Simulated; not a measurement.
# Worked energetics: Si(100)-2x1:H with two SH

Periodic model of Si(100)-2x1:H with two SH, 5 layers (cell 7.7 x 15.3 Å; k mesh 2x1x1). Calculation: PBE-D3(BJ) (plane waves to 420 eV, PAW). The slab states were run without spin polarisation. No spin-orbit coupling. Energies are electronic; tops by NEB or saddle search, between relaxed ends that need not be the lowest states, on an unconverged cell and mesh. A partial Hessian shows a single imaginary mode at the top, within the atoms moved.

The reaction: the surface fragment of SnMe4 exchanges a second ligand with a neighbouring S-H group, starting from the surface left by an earlier step (SnMe4 exchanges a ligand with a surface S-H group and alkane forms), after CH4 has left.

Total energies of the cell in eV (only differences have meaning):

```csv
state,energy (eV)
start,-34531.240
top of the barrier,-34529.561
end,-34532.287
```

**Question.** Work out the barrier, the reaction energy, the back barrier, the rate at 673 K and the temperature at which it reaches one per second, for an assumed prefactor of 1e13 per second.

**Answer.** Barrier = -34529.561 - (-34531.240) = 1.68 eV. Reaction energy = -34532.287 - (-34531.240) = -1.05 eV. Back barrier = -34529.561 - (-34532.287) = 2.73 eV.
With an assumed prefactor of 1e13 per second, the rate at 673 K (kT = 0.0580 eV) is 1e13 x exp(-1.68 / 0.0580) = about 10^0.4 per second, and it reaches one per second at T = 1.68 / (8.617e-5 x ln 1e13) = about 650 K. A hydrogen atom moves in this step, so zero-point energy and tunnelling, left out here, usually make it faster, above all at low temperature.

Here SnMe4 is tetramethyltin.
